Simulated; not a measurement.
# 2 layers of TiS2, started at antiparallel, no shift (TiS2 octahedral (1T); facing S atop S, which symmetry holds and which is mostly a maximum against sliding)

Levels used, each named beside its values: PBE+D3(BJ) (plane waves to 420 eV, PAW); PBE (plane waves to 420 eV, PAW); r2SCAN (plane waves to 500 eV, PAW). Geometries and values that name no level are of the first. No spin–orbit coupling; the runs are not spin-polarised. Its k-point mesh 15×15×1, Fermi–Dirac width 0.05 eV. A dipole correction is on.

| Item | Result |
|---|---|
| gap between facing atomic planes | 3.26 Å |
| step of the vacuum level across the stack (top less bottom) | 0.00 eV |
| interaction energy of the frozen layers | -21.6 meV/Å² |
| interaction energy without the D3 term at this geometry | +3.8 meV/Å² |
| interaction energy at r2SCAN, without a dispersion term, at this geometry | +1.2 meV/Å² |
| spacing and interaction energy when relaxed at plain PBE (a flat surface, so the spacing is loose) | 4.2 Å and -0.7 meV/Å² |
| work functions of the lower and upper faces | 5.86 and 5.86 eV |

```xyz
6
Lattice="3.3720 0.0000 0.0000 -1.6860 2.9202 0.0000 0.0000 0.0000 26.8200" Properties=species:S:1:pos:R:3 pbc="T T T"
S      1.6860     0.9734     8.9252
Ti     0.0000     0.0000    10.3591
S      0.0000     1.9468    11.7796
S      0.0000     1.9468    15.0404
Ti     0.0000     0.0000    16.4609
S      1.6860     0.9734    17.8948
```
